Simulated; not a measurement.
A structure of (Pb,Sn)Se alloy cell Pb5Sn3Se8 (rock salt start) off equilibrium:

```xyz
16
Lattice="0.0000 6.1538 6.1538 6.1538 0.0000 6.1538 6.1533 6.1533 0.0005" Properties=species:S:1:pos:R:3 pbc="T T T"
Sn     0.0000     0.0000     0.0000
Pb     3.0766     3.0766     0.0002
Pb     3.0769     0.0000     3.0769
Pb     6.1535     3.0766     3.0771
Sn     0.0000     3.0769     3.0769
Pb     3.0766     6.1535     3.0771
Sn     3.0769     3.0769     6.1538
Pb     6.1535     6.1535     6.1540
Se     3.0638     3.0768     3.0900
Se     6.1534     6.1664     3.0643
Se     6.1412     3.0643     6.1664
Se     9.2433     6.1664     6.1541
Se     3.0638     6.1406     6.1539
Se     6.1659     9.2427     6.1417
Se     6.1536     6.1406     9.2438
Se     9.2433     9.2303     9.2180
```

Calculation: PBE (plane waves to 420 eV, PAW). Spin–orbit coupling is left out. Its k-point mesh 4×4×4, Fermi–Dirac width 0.01 eV.

**Question.** What forces act on the atoms (eV/Å, in the order given), and what is the pressure?

**Answer.** 
| atom | Fx | Fy | Fz |
|---|---|---|---|
| Sn1 | 0.000 | 0.000 | 0.000 |
| Pb2 | 0.000 | 0.000 | 0.000 |
| Pb3 | 0.000 | 0.000 | 0.000 |
| Pb4 | 0.000 | 0.000 | 0.000 |
| Sn5 | 0.000 | 0.000 | 0.000 |
| Pb6 | 0.000 | 0.000 | 0.000 |
| Sn7 | 0.000 | 0.000 | 0.000 |
| Pb8 | 0.000 | 0.000 | 0.000 |
| Se9 | -0.105 | 0.000 | 0.105 |
| Se10 | 0.000 | 0.105 | -0.105 |
| Se11 | -0.106 | -0.106 | 0.106 |
| Se12 | 0.105 | 0.105 | 0.000 |
| Se13 | -0.105 | -0.105 | 0.000 |
| Se14 | 0.106 | 0.106 | -0.106 |
| Se15 | 0.000 | -0.105 | 0.105 |
| Se16 | 0.105 | 0.000 | -0.105 |

Pressure: 0.16 GPa.
